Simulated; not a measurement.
Consider the following.

```xyz
8
Lattice="4.0934 0.0000 0.0000 0.0000 8.1974 0.0000 0.0000 0.0000 5.7953" Properties=species:S:1:pos:R:3 pbc="T T T"
P      2.0467     6.0375     1.5145
P      0.0000     4.0987     4.1694
P      2.0467     2.1599     1.5145
P      0.0000     0.0000     4.4015
In     0.0000     6.0736     5.7942
Al     2.0467     4.0987     2.8874
In     0.0000     2.1238     5.7942
In     2.0467     0.0000     2.9006
```

No spin polarisation.

All numbers come from plane-wave PAW DFT at the r2SCAN level (unnamed code 500 eV), scalar-relativistic without spin-orbit coupling. Γ-centred 8×4×6 mesh, Fermi–Dirac width 0.05 eV.

Task: Estimate the gap character (in this cell's own zone, which can be folded).

Result: Direct at Γ.

Task: Estimate the valence-band top at Γ (three highest levels, from the VBM).

Result: 0.00, -0.05, -0.17 eV.

Task: Predict the band gap.

Result: 1.57 eV.

These are small ordered cells, not random alloys; other orderings at the same x differ. No phonon test of stability was made. The cell was made from AlP by this change: x(In) = 0.75, 8 atoms, Pmm2.
